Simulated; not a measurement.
Start from Rb in the bcc (W type) structure (space group Im-3m, No. 229; a = 5.575 Å).

The other end (x = 1) is Sr in the bcc (W type) structure (space group Im-3m, No. 229; a model cell): 51.05 Å³/atom, gap zero; this end may not be an ambient phase.

Calculations: PBEsol, scalar-relativistic without spin-orbit coupling.

Modification: a fraction x = 0.333 of the Rb sites is given to Sr, ordered in a cell of 3 atoms (starting symmetry I4/mmm) and fully relaxed.

Starting cell:

```
CELL_PARAMETERS angstrom
      0.00000    -5.30806     0.00000
      0.00000     0.00000    -5.30806
      7.96209     2.65403     2.65403
ATOMIC_POSITIONS crystal
  Sr 0.00000 0.00000 0.00000
  Rb 0.33333 0.33333 0.66667
  Rb 0.66667 0.66667 0.33333
```

How does this affect the deviation of the volume from the linear and mixing energy?

The deviation of the volume from the linear (Vegard-type) interpolation is -4.9 %; the mixing energy comes out as +0.12 eV/atom (to 0.01 eV only: unlike meshes or grids).

Each cell is one ordered arrangement of few atoms, which overstates ordering effects compared with a random alloy. Whether these cells are dynamically stable was not tested. All final runs are without spin polarisation. Under x(Sr) = 0.333, 3 atoms, I4/mmm the cell changed shape so far that it is another structure. This is not the structure that Sr has at room temperature and ambient pressure.
